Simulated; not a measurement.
Computed with PBE (plane waves to 420 eV, PAW).

Planar average of the electrostatic potential across the slab, in eV from the Fermi level, for O on the 1x1 (0001) surface of hcp Y, one in a 1x1 cell, started at the site 'bridge Y-Y (span 3.7 Å)':

| z (Å) | V (eV) |
|---|---|
| 5.54 | 3.32 |
| 5.83 | 3.31 |
| 6.12 | 3.29 |
| 6.42 | 3.27 |
| 6.71 | 3.22 |
| 7.00 | 3.14 |
| 7.29 | 3.00 |
| 7.58 | 2.75 |
| 7.88 | 2.33 |
| 8.17 | 1.62 |
| 8.46 | 0.45 |
| 8.75 | -1.50 |
| 9.04 | -5.31 |
| 9.33 | -10.00 |
| 9.62 | -12.86 |
| 9.92 | -12.80 |
| 10.21 | -9.81 |
| 10.50 | -4.90 |
| 10.79 | -0.92 |
| 11.08 | 0.52 |
| 11.38 | 0.19 |
| 11.67 | -2.18 |
| 11.96 | -6.87 |
| 12.25 | -11.06 |
| 12.54 | -12.69 |
| 12.83 | -11.31 |
| 13.12 | -7.29 |
| 13.42 | -2.51 |
| 13.71 | 0.16 |
| 14.00 | 0.91 |
| 14.29 | 0.13 |
| 14.58 | -2.62 |
| 14.88 | -7.51 |
| 15.17 | -11.65 |
| 15.46 | -13.10 |
| 15.75 | -11.40 |
| 16.04 | -7.02 |
| 16.33 | -2.10 |
| 16.62 | 0.65 |
| 16.92 | 1.63 |
| 17.21 | 1.28 |
| 17.50 | -0.37 |
| 17.79 | -3.94 |
| 18.08 | -8.95 |
| 18.38 | -12.69 |
| 18.67 | -15.61 |
| 18.96 | -15.73 |
| 19.25 | -11.49 |
| 19.54 | -5.03 |
| 19.83 | -0.21 |
| 20.12 | 1.44 |
| 20.42 | 2.13 |
| 20.71 | 2.44 |
| 21.00 | 2.58 |
| 21.29 | 2.65 |
| 21.58 | 2.69 |
| 21.88 | 2.71 |
| 22.17 | 2.72 |
| 22.46 | 2.72 |
| 22.75 | 2.72 |
| 23.04 | 2.73 |
| 23.33 | 2.73 |
| 23.62 | 2.73 |

Model: 5-atom slab, 8.4 Å thick at the start under the adsorbate (thin: gaps and levels are the slab's own), 10x10x1 mesh, Fermi-Dirac 0.1 eV, dipole correction, 2 atoms held, the rest relaxed; held to the start's symmetry, so lower structures may exist; no spin, no spin-orbit, no U, no dispersion correction. At the end it is bonded to 3 Y. In PBE it is, or lies within 0.03 eV of, the lowest of the starts that converged.

**Question.** The surface cell has an area of 11.59 Å². What dipole along the normal does the step between the two vacuum levels imply?

**Answer.** the top vacuum level lies 0.60 eV below the bottom one; p = −ε₀ A ΔV (ε₀ = 0.005526 e/(V·Å)) gives 0.04 e·Å a cell.
